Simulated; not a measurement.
Start of a relaxation of (GaN)4/(MgO)4 wurtzite (10-10) superlattice on ZnO (MgO held in this type, which need not be the stable form):

```yaml
crystal:
  lattice:
    - [3.27949, 0.00000, 0.00000]
    - [0.00000, 5.29381, 0.00000]
    - [0.00000, 0.00000, 22.28744]
  atoms:
    - { symbol: Ga, position: [0.00000, 0.00000, 0.00000] }
    - { symbol: N, position: [0.00000, 0.37600, 0.00000] }
    - { symbol: Ga, position: [0.50000, 0.50000, 0.04106] }
    - { symbol: N, position: [0.50000, 0.87600, 0.04106] }
    - { symbol: Ga, position: [0.50000, 0.00000, 0.12319] }
    - { symbol: N, position: [0.50000, 0.37600, 0.12319] }
    - { symbol: Ga, position: [0.00000, 0.50000, 0.16425] }
    - { symbol: N, position: [0.00000, 0.87600, 0.16425] }
    - { symbol: Ga, position: [0.00000, 0.00000, 0.24638] }
    - { symbol: N, position: [0.00000, 0.37600, 0.24638] }
    - { symbol: Ga, position: [0.50000, 0.50000, 0.28744] }
    - { symbol: N, position: [0.50000, 0.87600, 0.28744] }
    - { symbol: Ga, position: [0.50000, 0.00000, 0.36956] }
    - { symbol: N, position: [0.50000, 0.37600, 0.36956] }
    - { symbol: Ga, position: [0.00000, 0.50000, 0.41063] }
    - { symbol: N, position: [0.00000, 0.87600, 0.41063] }
    - { symbol: Mg, position: [0.00000, 0.00000, 0.49396] }
    - { symbol: O, position: [0.00000, 0.37600, 0.49396] }
    - { symbol: Mg, position: [0.50000, 0.50000, 0.53623] }
    - { symbol: O, position: [0.50000, 0.87600, 0.53623] }
    - { symbol: Mg, position: [0.50000, 0.00000, 0.62077] }
    - { symbol: O, position: [0.50000, 0.37600, 0.62077] }
    - { symbol: Mg, position: [0.00000, 0.50000, 0.66304] }
    - { symbol: O, position: [0.00000, 0.87600, 0.66304] }
    - { symbol: Mg, position: [0.00000, 0.00000, 0.74758] }
    - { symbol: O, position: [0.00000, 0.37600, 0.74758] }
    - { symbol: Mg, position: [0.50000, 0.50000, 0.78985] }
    - { symbol: O, position: [0.50000, 0.87600, 0.78985] }
    - { symbol: Mg, position: [0.50000, 0.00000, 0.87440] }
    - { symbol: O, position: [0.50000, 0.37600, 0.87440] }
    - { symbol: Mg, position: [0.00000, 0.50000, 0.91667] }
    - { symbol: O, position: [0.00000, 0.87600, 0.91667] }
```

The numbers are results of PBE (plane waves to 420 eV, PAW), not measurements. Scalar-relativistic, without spin–orbit coupling. Its k-point mesh 7×5×1, Fermi–Dirac width 0.01 eV.

Held fixed: cell quantities a, b, angles; free forces relaxed under 0.02 eV/Å.

Question: What does it relax into, and how much energy is released?

Answer: The energy falls by 0.286 eV, and the end has space group Pmc2_1, which the start had and the run cannot lower.

```yaml
crystal:
  lattice:
    - [3.27949, 0.00000, 0.00000]
    - [0.00000, 5.29381, 0.00000]
    - [0.00000, 0.00000, 22.44037]
  atoms:
    - { symbol: Ga, position: [0.00000, 0.99811, 0.00252] }
    - { symbol: N, position: [0.00000, 0.36437, 0.00222] }
    - { symbol: Ga, position: [0.50000, 0.48447, 0.04128] }
    - { symbol: N, position: [0.50000, 0.86240, 0.03939] }
    - { symbol: Ga, position: [0.50000, 0.98736, 0.12328] }
    - { symbol: N, position: [0.50000, 0.36292, 0.12485] }
    - { symbol: Ga, position: [0.00000, 0.48620, 0.16448] }
    - { symbol: N, position: [0.00000, 0.86257, 0.16297] }
    - { symbol: Ga, position: [0.00000, 0.98620, 0.24615] }
    - { symbol: N, position: [0.00000, 0.36257, 0.24766] }
    - { symbol: Ga, position: [0.50000, 0.48736, 0.28735] }
    - { symbol: N, position: [0.50000, 0.86292, 0.28578] }
    - { symbol: Ga, position: [0.50000, 0.98447, 0.36935] }
    - { symbol: N, position: [0.50000, 0.36240, 0.37123] }
    - { symbol: Ga, position: [0.00000, 0.49811, 0.40811] }
    - { symbol: N, position: [0.00000, 0.86437, 0.40841] }
    - { symbol: Mg, position: [0.00000, 0.00251, 0.49403] }
    - { symbol: O, position: [0.00000, 0.38816, 0.49251] }
    - { symbol: Mg, position: [0.50000, 0.51167, 0.53521] }
    - { symbol: O, position: [0.50000, 0.89055, 0.53769] }
    - { symbol: Mg, position: [0.50000, 0.01069, 0.62141] }
    - { symbol: O, position: [0.50000, 0.39237, 0.61970] }
    - { symbol: Mg, position: [0.00000, 0.51119, 0.66240] }
    - { symbol: O, position: [0.00000, 0.89245, 0.66387] }
    - { symbol: Mg, position: [0.00000, 0.01119, 0.74822] }
    - { symbol: O, position: [0.00000, 0.39245, 0.74676] }
    - { symbol: Mg, position: [0.50000, 0.51069, 0.78922] }
    - { symbol: O, position: [0.50000, 0.89237, 0.79092] }
    - { symbol: Mg, position: [0.50000, 0.01167, 0.87542] }
    - { symbol: O, position: [0.50000, 0.39055, 0.87294] }
    - { symbol: Mg, position: [0.00000, 0.50251, 0.91660] }
    - { symbol: O, position: [0.00000, 0.88816, 0.91811] }
```
